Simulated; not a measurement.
The reference is Ge2Sb2Te5 (space group P-3m1, No. 164; a = 4.294 Å, c = 17.636 Å).

(Cell as relaxed with PBE.)

Levels (PAW, earlier PAW set): PBE (420 eV, no SOC); r2SCAN (500 eV, no spin-orbit coupling).

Each level relaxes its own structure.

```csv
base,PBE,r2SCAN
volume per atom,31.28 Å³,30.87 Å³
lattice parameter a,4.294 Å,4.267 Å
band gap,0.53 eV,0.52 eV
```

It is then changed as follows: cell and atoms relaxed at a pressure of 15 GPa.

```tsv
quantity	PBE	r2SCAN
c/a ratio	4.095	4.057
shortest interatomic distance	2.795 Å	2.789 Å
band gap	zero	zero
```

PBE's c/a ratio lies 0.038 above r2SCAN's; PBE's shortest interatomic distance lies 0.006 Å above r2SCAN's (0.2 %); the two agree on the band gap. Neither level is exact; r2SCAN is the comparison here, not a measurement.

A case with no gap was solved on a k-mesh chosen for an insulator, which is coarse for it. Spin-orbit coupling, missing from the scalar runs, can matter with Sb and Te. Load acts through the strain it causes; cell and atoms are relaxed under it. Whether these cells are dynamically stable was not tested. No other phases were tried under pressure. All final runs are without spin polarisation. A zero or small gap of Ge2Sb2Te5 under pressure 15 GPa can be the functional's error rather than a property of the material.
